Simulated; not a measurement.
Consider a 16-atom cell of (Ti,Ta)N started in the rock salt structure, site fractions Ti 0.250, Ta 0.750, short-range order -0.11 among the nearest mixed sites of the first mixed sublattice (0 is random, a negative value favours unlike neighbours), space group Cmmm at the end, an ordered arrangement that its symmetry holds.

Calculation: PBE (plane waves to 420 eV, PAW). Scalar-relativistic, without spin–orbit coupling; the runs are not spin-polarised. Its k-point mesh 5×5×5, Fermi–Dirac width 0.05 eV.

Problem. Predict the alloy's volume and bond lengths.

Solution. 
| Property | Value |
|---|---|
| volume per atom | 10.49 Å³ |
| N–Ta bonds (within 1.22 times the sum of covalent radii) | 2.199 Å on average, from 2.188 to 2.220 (36) |
| N–Ti bonds (within 1.22 times the sum of covalent radii) | 2.160 Å on average, from 2.155 to 2.162 (12) |
